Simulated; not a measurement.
Take ZrC in the rock salt structure (space group Fm-3m, No. 225; a = 4.7088 Å; relaxed with 0.1 eV smearing) as the base. Axes: x, y, z lie along the cube axes.

Method: PBE, PAW, cutoff 420 eV, spin-orbit coupling left out.

For the base:

The shortest interatomic distance is 2.354 Å and the pressure is 0.0 GPa.

The change: biaxial strain −1.50 %, plane normal [001], relaxed out of plane (Cartesian); in-plane vectors clamped, the third vector and the atoms free.

Problem. What happens to the ratio −ε⊥/ε∥, shortest interatomic distance and pressure?

Solution. The ratio −ε⊥/ε∥ comes out as 0.46; the shortest interatomic distance decreases by 0.035 Å, from 2.354 Å to 2.319 Å; the pressure (mean of the normal stresses, compression positive) goes from zero to 5.6 GPa.

Stability against distortions was not tested. The final runs are not spin-polarised.
